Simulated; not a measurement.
Step 1 of the relaxation of Ag on the Si site in silicon, charge 0: positions (Å) and forces (eV/Å). Computed with PBE, PAW (plane waves to 420 eV). Γ-point k-points, spin-polarised from a moment of 1 μB. The relaxation began from the geometry relaxed at the charge before, with small random moves.

```
216
Lattice="16.4100 0.0000 0.0000 0.0000 16.4100 0.0000 0.0000 0.0000 16.4100" Properties=species:S:1:pos:R:3:forces:R:3 pbc="T T T"
Ag    -0.0127    -0.0172    -0.0261   -0.0343   -0.1434    0.2841
Si    -0.0220     2.8127     2.8463    0.2075   -0.0560   -0.4643
Si     1.2742     1.4554     1.4231   -0.0608   -0.0239    0.5502
Si     1.3728     4.1643     4.1599    0.1574   -0.0943   -0.0162
Si     2.6448     0.0195     2.7347    0.3489    0.1657   -0.2435
Si     2.6898     2.7345     0.0656   -0.0358   -0.0842   -0.6041
Si     4.0884     1.3630     4.0970   -0.0982   -0.0623    0.0258
Si     4.0891     4.0973     1.3655    0.1292    0.1434    0.1777
Si     0.0057     0.0031     5.4776   -0.0852   -0.0438   -0.0453
Si    -0.0023     2.7363     8.2090    0.0819   -0.0241   -0.0691
Si     1.3682     1.3654     6.8375    0.0272    0.0344    0.1232
Si     1.3759     4.1009     9.5655   -0.0294   -0.0027    0.0367
Si     2.7434    -0.0051     8.2026   -0.0361    0.0746    0.0714
Si     2.7358     2.7368     5.4806   -0.0179    0.0153   -0.0890
Si     4.1183     1.3666     9.5725   -0.0451    0.0042   -0.0890
Si     4.1096     4.0983     6.8370    0.0395    0.0162    0.0462
Si     0.0002     0.0038    10.9369    0.0312   -0.0256   -0.0344
Si     0.0401     2.8215    13.5842   -0.3437   -0.2177    0.2196
Si     1.3713     1.3758    12.2928    0.0263   -0.1247   -0.0225
Si     1.3717     4.1099    15.0361    0.0894    0.0488    0.2073
Si     2.6480    -0.0475    13.6970    0.4372    0.3240   -0.2863
Si     2.7410     2.7281    10.9355    0.1073    0.0704   -0.0381
Si     4.0381     1.3463    15.0599   -0.1282    0.0147    0.0698
Si     4.1010     4.1003    12.3168   -0.0254   -0.0640   -0.0172
Si     0.0041     5.4803     0.0000   -0.0402   -0.0820   -0.0265
Si     0.0048     8.2042     2.7416   -0.0482    0.0580   -0.0347
Si     1.3683     6.8442     1.3683    0.0395   -0.0499    0.0332
Si     1.3720     9.5723     4.1071   -0.0008   -0.0679    0.0209
Si     2.7406     5.4750     2.7364   -0.0510    0.0465    0.0255
Si     2.7377     8.2015     0.0017    0.0438    0.0504   -0.0304
Si     4.1166     6.8432     4.1003   -0.0122   -0.0822    0.0103
Si     4.1158     9.5660     1.3639   -0.0671   -0.0068    0.0680
Si     0.0001     5.5060     5.5024   -0.1421   -0.0131    0.0541
Si     0.0000     8.2002     8.2036    0.0326    0.1085    0.0383
Si     1.3776     6.8510     6.8572    0.0615   -0.0326   -0.0534
Si     1.3787     9.5592     9.5627   -0.0145   -0.0041   -0.1210
Si     2.7464     5.4648     8.2049    0.0122    0.0492    0.0224
Si     2.7455     8.1990     5.4683   -0.0209    0.0921    0.0423
Si     4.1126     6.8345     9.5793   -0.0809   -0.0170   -0.0333
Si     4.1106     9.5741     6.8404   -0.0427   -0.0435   -0.0402
Si     0.0074     5.4996    10.9030    0.0633    0.0236   -0.0006
Si     0.0050     8.2069    13.6784   -0.0287   -0.0392   -0.0816
Si     1.3731     6.8395    12.3007   -0.0204    0.0064    0.0666
Si     1.3680     9.5702    15.0464    0.0252    0.0013    0.0157
Si     2.7409     5.4742    13.6818    0.0189    0.0588   -0.0640
Si     2.7406     8.2076    10.9368    0.0403   -0.0528    0.0552
Si     4.1117     6.8443    15.0393    0.0214   -0.0342    0.0450
Si     4.1090     9.5666    12.3109    0.0202    0.0488   -0.0269
Si     0.0017    10.9348     0.0060   -0.0082    0.0518   -0.0520
Si    -0.0303    13.5716     2.8181    0.6651    0.0879    0.2044
Si     1.3667    12.3023     1.3760   -0.0144    0.0615   -0.0844
Si     1.3679    15.0393     4.1114   -0.2862   -0.3144    0.1024
Si     2.7365    10.9322     2.7353    0.1210    0.0442   -0.0220
Si     2.6688    13.7193    -0.0415    0.0068   -0.2173    0.1976
Si     4.1035    12.3125     4.1039   -0.0478   -0.0578   -0.0655
Si     4.0435    15.0599     1.3559   -0.1078    0.1145    0.0104
Si     0.0031    10.9065     5.5033    0.0853    0.0160    0.0192
Si     0.0011    13.6703     8.2010   -0.0289    0.0293    0.1164
Si     1.3680    12.3067     6.8437    0.0229   -0.0282   -0.0630
Si     1.3683    15.0406     9.5742    0.0000    0.0190   -0.0698
Si     2.7414    10.9435     8.2027   -0.0046   -0.0402    0.0337
Si     2.7437    13.6729     5.4788   -0.0256    0.0638   -0.0119
Si     4.1078    12.3083     9.5702    0.0326    0.0121    0.0247
Si     4.1116    15.0462     6.8402    0.0603   -0.0852    0.0122
Si    -0.0037    10.9069    10.9018   -0.0584    0.0041    0.0794
Si     0.0161    13.5579    13.5965   -0.5057    0.3283   -0.1307
Si     1.3714    12.2487    12.2569    0.2682   -0.1385   -0.1747
Si     1.2671    14.9544    14.9153    0.1587   -0.0752    0.2055
Si     2.7365    10.9344    13.6758   -0.0108   -0.0411   -0.0178
Si     2.7342    13.6729    10.9378    0.0113   -0.0260    0.0100
Si     4.0858    12.3134    15.0464   -0.0047    0.0508    0.0047
Si     4.0922    15.0502    12.3076   -0.0687   -0.0233    0.0806
Si     5.4375     0.0000    -0.0010    0.0841    0.0232    0.0609
Si     5.4532     2.7253     2.7262    0.0284    0.0142    0.0404
Si     6.8284     1.3638     1.3678   -0.0176   -0.0797   -0.0698
Si     6.8368     4.0880     4.0915   -0.0603    0.0844    0.0237
Si     8.2124    -0.0008     2.7264   -0.0750   -0.0086    0.0061
Si     8.2060     2.7249     0.0061    0.0182   -0.0358   -0.0852
Si     9.5907     1.3598     4.0853   -0.0466    0.0449    0.0612
Si     9.5883     4.0808     1.3633    0.0359    0.0315   -0.0060
Si     5.4757    -0.0003     5.4669   -0.1019    0.0183   -0.0420
Si     5.4860     2.7358     8.1991   -0.0503   -0.0145    0.0645
Si     6.8423     1.3677     6.8290    0.1175    0.0210   -0.0106
Si     6.8424     4.0983     9.5833    0.0474    0.0492   -0.0637
Si     8.2121    -0.0001     8.2049   -0.1159   -0.0105    0.0042
Si     8.2138     2.7348     5.4539    0.0206   -0.0945    0.0215
Si     9.5623     1.3677     9.5784    0.0779    0.0326    0.0558
Si     9.5725     4.1039     6.8306    0.0177   -0.0540    0.0258
Si     5.4728    -0.0066    10.9395   -0.0158    0.0908    0.0732
Si     5.4364     2.7091    13.6965    0.0036    0.0077   -0.0434
Si     6.8308     1.3599    12.3230   -0.0672    0.0146    0.0022
Si     6.8234     4.0829    15.0486    0.0353    0.0091   -0.0045
Si     8.2077     0.0047    13.6855    0.0100   -0.0957   -0.0041
Si     8.2009     2.7303    10.9607    0.0085   -0.0089   -0.0474
Si     9.5888     1.3596    15.0437   -0.0163    0.0635    0.0670
Si     9.5841     4.0900    12.3179   -0.0438    0.0654    0.0029
Si     5.4683     5.4633     0.0050   -0.0392    0.0304   -0.0986
Si     5.4867     8.1981     2.7337   -0.0059    0.0981    0.0035
Si     6.8438     6.8306     1.3643    0.0517   -0.1019    0.0834
Si     6.8426     9.5818     4.1036    0.0496   -0.0538   -0.0440
Si     8.2174     5.4510     2.7301   -0.0650    0.0398   -0.0289
Si     8.2055     8.1993     0.0014    0.0135    0.0908   -0.0125
Si     9.5653     6.8298     4.1041    0.0673    0.0432   -0.0415
Si     9.5692     9.5763     1.3721   -0.0319    0.0099   -0.0306
Si     5.4732     5.4650     5.4708    0.0673   -0.0002   -0.0673
Si     5.4715     8.2006     8.2096    0.0182    0.0437   -0.0132
Si     6.8404     6.8377     6.8427   -0.0187    0.0002   -0.0666
Si     6.8407     9.5737     9.5687   -0.0332   -0.0045    0.0921
Si     8.2089     5.4709     8.2014   -0.0415   -0.0670    0.0787
Si     8.2099     8.2071     5.4731   -0.0890   -0.0286   -0.0434
Si     9.5714     6.8385     9.5699    0.0120   -0.0385    0.0278
Si     9.5692     9.5718     6.8383    0.0951    0.0153    0.0286
Si     5.4684     5.4644    10.9456    0.0404   -0.0162    0.0199
Si     5.4849     8.2085    13.6717   -0.0199    0.0058    0.0616
Si     6.8396     6.8320    12.3076    0.0210   -0.0244   -0.0066
Si     6.8442     9.5844    15.0440    0.0763   -0.0674   -0.0870
Si     8.1967     5.4572    13.6775    0.0480   -0.0305    0.0426
Si     8.2055     8.1992    10.9414   -0.0278    0.0638   -0.0289
Si     9.5715     6.8319    15.0448   -0.0728   -0.0419   -0.0909
Si     9.5650     9.5756    12.3080    0.0595   -0.0228    0.0296
Si     5.4720    10.9377    -0.0030   -0.0807    0.1047    0.0457
Si     5.4334    13.6927     2.7119    0.0534   -0.0573    0.0416
Si     6.8267    12.3176     1.3635   -0.0230    0.0399    0.0016
Si     6.8225    15.0455     4.0839    0.0549   -0.0024   -0.0247
Si     8.2040    10.9561     2.7280   -0.0361   -0.0477    0.0444
Si     8.2038    13.6847     0.0049    0.0153   -0.0512   -0.0743
Si     9.5805    12.3166     4.0892   -0.0008    0.0072    0.0886
Si     9.5826    15.0445     1.3619    0.0737    0.0501   -0.0273
Si     5.4706    10.9395     5.4676    0.0401    0.0667    0.0368
Si     5.4851    13.6766     8.2129   -0.0564   -0.0098   -0.0838
Si     6.8475    12.3118     6.8302   -0.0794   -0.0189    0.0104
Si     6.8419    15.0437     9.5815    0.1150   -0.0387   -0.0257
Si     8.2026    10.9412     8.2023    0.0728    0.0465    0.0400
Si     8.1987    13.6841     5.4567    0.0385   -0.0394   -0.0563
Si     9.5739    12.3113     9.5798   -0.0920   -0.0730    0.0024
Si     9.5676    15.0394     6.8356   -0.0202    0.0051   -0.0588
Si     5.4741    10.9462    10.9481   -0.0020   -0.0415   -0.0329
Si     5.4595    13.6822    13.6815   -0.0537    0.0489    0.0396
Si     6.8321    12.3196    12.3211    0.0263   -0.0558   -0.0499
Si     6.8292    15.0501    15.0520   -0.0141    0.0060   -0.0164
Si     8.2144    10.9593    13.6790   -0.0481   -0.0712   -0.0090
Si     8.2080    13.6775    10.9575    0.0481    0.0373   -0.0263
Si     9.5846    12.3214    15.0417    0.0237    0.0665    0.0962
Si     9.5881    15.0414    12.3281   -0.0057    0.0345   -0.0176
Si    10.9731    -0.0009    -0.0046   -0.0274   -0.0044    0.0444
Si    10.9766     2.7085     2.7148   -0.0017    0.0344    0.0447
Si    12.3740     1.3481     1.3568   -0.1671   -0.0117   -0.1387
Si    12.3134     4.0934     4.0967    0.0119    0.0363   -0.0271
Si    13.7203    -0.0492     2.6978    0.1502    0.2676    0.4056
Si    13.7086     2.7398    -0.0176    0.3423   -0.2604   -0.0080
Si    15.0473     1.3769     4.1079   -0.2397   -0.3231    0.0764
Si    15.0512     4.1091     1.3801   -0.0054    0.0582   -0.0360
Si    10.9388    -0.0035     5.4719    0.0885    0.0171   -0.0100
Si    10.9354     2.7307     8.2080   -0.0486    0.0624    0.0176
Si    12.3043     1.3709     6.8419   -0.0213   -0.0957    0.0061
Si    12.3050     4.1007     9.5745   -0.0500   -0.0132   -0.0121
Si    13.6747    -0.0002     8.2101   -0.0108    0.0383   -0.0327
Si    13.6697     2.7287     5.4738    0.0285    0.0348    0.0187
Si    15.0471     1.3700     9.5709   -0.0798   -0.0196    0.0262
Si    15.0411     4.0987     6.8419    0.0043    0.0546   -0.0441
Si    10.9449     0.0050    10.9478   -0.0495   -0.0948   -0.0737
Si    10.9643     2.7269    13.6807   -0.0399   -0.0182    0.0376
Si    12.3239     1.3622    12.3064    0.1079   -0.0120    0.0619
Si    12.3216     4.0990    15.0525   -0.0154    0.0689   -0.1921
Si    13.7681     0.0258    13.6682   -0.5003   -0.1361    0.0362
Si    13.6784     2.7384    10.9401    0.0156   -0.0117   -0.0599
Si    15.1255     1.4250    14.9478    0.0113    0.6406   -0.1521
Si    15.0448     4.1551    12.2500   -0.0385   -0.0337    0.0883
Si    10.9415     5.4648    -0.0072    0.0025    0.0160    0.1480
Si    10.9337     8.2100     2.7361   -0.0571   -0.0592    0.0619
Si    12.2961     6.8406     1.3719    0.0714   -0.0156   -0.0508
Si    12.3037     9.5736     4.1013   -0.0531   -0.0549    0.0493
Si    13.6780     5.4763     2.7340   -0.0834    0.0138    0.0095
Si    13.6727     8.2086     0.0040   -0.0006   -0.0726   -0.0073
Si    15.0395     6.8465     4.1073    0.0580   -0.0626   -0.0256
Si    15.0440     9.5739     1.3693    0.0044   -0.0709    0.0512
Si    10.9410     5.4624     5.4616    0.0100    0.0253    0.0162
Si    10.9396     8.1994     8.2062    0.0372    0.0950    0.0041
Si    12.3042     6.8292     6.8375    0.0202    0.0430   -0.0752
Si    12.3080     9.5781     9.5793   -0.0343   -0.0867   -0.0764
Si    13.6678     5.4641     8.2056    0.0729    0.0500    0.0226
Si    13.6738     8.2067     5.4661   -0.0960   -0.0268    0.0708
Si    15.0392     6.8561     9.5589   -0.0989   -0.0890    0.0033
Si    15.0362     9.5559     6.8487   -0.0107    0.0102    0.0326
Si    10.9338     5.4669    10.9405    0.0483    0.0145    0.0433
Si    10.9351     8.1999    13.6776   -0.0417    0.0685   -0.0129
Si    12.3039     6.8384    12.3143   -0.0656   -0.0296   -0.0937
Si    12.3054     9.5670    15.0423   -0.0581    0.0455    0.0605
Si    13.6754     5.4709    13.6673    0.0515   -0.0252    0.0581
Si    13.6695     8.2056    10.9454    0.0350   -0.0060   -0.0176
Si    15.0393     6.8379    15.0387   -0.0030    0.0444    0.0465
Si    15.0432     9.5712    12.3041    0.0338   -0.0505    0.0269
Si    10.9386    10.9455     0.0051    0.0299   -0.0619   -0.0898
Si    10.9580    13.6850     2.7285    0.0197    0.0124    0.0214
Si    12.3213    12.3127     1.3615   -0.0122   -0.0797    0.0939
Si    12.3300    15.0510     4.1016   -0.1354   -0.0311    0.0119
Si    13.6721    10.9297     2.7431    0.0363    0.0846   -0.0743
Si    13.7133    13.6678     0.0066    0.2874    0.2412    0.2018
Si    15.0347    12.2489     4.1624   -0.2228   -0.1079    0.1009
Si    15.1348    14.9359     1.4954   -0.4198    0.0914   -0.5795
Si    10.9405    10.9431     5.4706   -0.0621    0.0120   -0.0420
Si    10.9261    13.6718     8.2013    0.0681    0.0648    0.0754
Si    12.2975    12.3128     6.8426    0.0222   -0.0286   -0.0367
Si    12.3054    15.0406     9.5687   -0.0985    0.0337   -0.0074
Si    13.6669    10.9397     8.2001    0.0274   -0.0034    0.0337
Si    13.6743    13.6742     5.4776    0.0406   -0.0085    0.0273
Si    15.0390    12.2994     9.5698   -0.0045    0.0799   -0.0556
Si    15.0434    15.0436     6.8458    0.0073    0.0147   -0.0593
Si    10.9417    10.9388    10.9430   -0.0337    0.0681    0.0496
Si    10.9808    13.6912    13.6974   -0.0723    0.0366   -0.0071
Si    12.3091    12.3134    12.3149    0.0851   -0.0695   -0.0349
Si    12.3757    15.0596    15.0555    0.0127    0.1183   -0.1230
Si    13.6763    10.9286    13.6790   -0.0536    0.0565   -0.0794
Si    13.6717    13.6816    10.9336   -0.0121   -0.1022    0.0060
Si    15.0458    12.2994    15.0311    0.0288   -0.1881    0.0908
Si    15.0516    15.0323    12.2943    0.2218   -0.2057   -0.0179
```

The cell's energy here lies 0.25 eV above the relaxed end, reached after 7 steps.
